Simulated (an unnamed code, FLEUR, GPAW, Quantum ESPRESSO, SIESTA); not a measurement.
**AlCuNi6 (P4/mmm, 8 atoms in the cell) computed with different codes at matched settings**

Self-consistent single point, at a second geometry (lattice scaled by 0.98). First geometry:

```
AlCuNi6
1.0
    3.54276     0.00000     0.00000
    0.00000     3.54276     0.00000
    0.00000     0.00000     7.09129
Al Cu Ni
1 1 6
Direct
  0.00000   0.00000   0.00000
  0.00000   0.00000   0.50000
  0.50000   0.50000   0.00000
  0.50000   0.50000   0.50000
  0.50000   0.00000   0.25060
  0.50000   0.00000   0.74940
  0.00000   0.50000   0.25060
  0.00000   0.50000   0.74940
```
Moments meant for the start (each program seeds them in its own way; μB, in the order of the atoms Al Cu Ni Ni Ni Ni Ni Ni): 0.0 0.0 2.0 2.0 2.0 2.0 2.0 2.0.

Shared settings, as the unnamed code writes them: kpoints.mp_grid.grid = 5 5 3; scf.occupations.method = gaussian; scf.occupations.width = 0.0037 Ry. Potentials and cutoffs stand in the table.

```tsv
code	model	ΔF from the first geometry (meV/atom)	pressure (GPa)	largest force (eV/Å)	size of the net moment (μB/atom)	cutoff
GPAW	LDA (Perdew-Wang 92), GPAW PAW datasets LDA (gpaw-data 1.0.1)	-25.5	0.02	0.151	0.24	800 eV
unnamed code	LDA (PW92), PAW files made with PBE	-32.3	-1.88	0.160	0.24	30.9 Ry
FLEUR	LDA (Vosko-Wilk-Nusair), all-electron FLAPW (FLEUR), scalar-relativistic valence	–	–	0.160	0.24	Kmax 3.7 1/bohr
SIESTA	LDA PW92, numerical atomic orbitals DZP, PseudoDojo LDA standard norm-conserving potentials (rewritten from UPF to PSML)	-42.3	-5.36	0.292	0.25	grid 300 Ry
Quantum ESPRESSO	LDA (PZ), PSlibrary PAW (LDA) pseudopotentials	-29.4	-1.34	0.164	0.23	55 Ry
```

A dash marks a value that a program does not give, or that is left out as unsure.

The moments shrank to a small part of their start in every program, and all five end at nearly the same net moment.

The spread over the programs that give each value: ΔF from the first geometry within 16.8 meV/atom; pressure within 5.38 GPa; largest force within 0.141 eV/Å; size of the net moment within 0.02 μB/atom.

SIESTA uses small atom-centred bases, whose incompleteness enters pressures, forces and empty levels differently from a plane-wave cutoff. FLEUR treats all electrons, but the usual bases taken here (sphere radii, linearisation, local orbitals, empty states) were not tested for convergence, so the values are no reference for the others. The unnamed code's pressure is given at a fixed set of plane waves, as the other plane-wave codes print theirs; with its correction for the finite basis it is -1.80 GPa. The same LDA comes in different parametrisations, which differ slightly. In the pressure, GPAW (by 1.36) and SIESTA (by 4.02) lie more than 1 GPa from the median of the plane-wave programs. In the force vectors, SIESTA (by 0.132) lies more than 0.08 eV/Å from the median of the plane-wave programs.

The shared mesh is coarse (it stands for a supercell whose shortest vector is 17 Å), so the values are not converged in it.

The starting cell comes from a database of computed structures (which also holds hypothetical and non-ambient phases and stackings), without a prior relaxation at this level. For this run, on top of that: lattice scaled by 0.98.

Keys are those of the unnamed code.
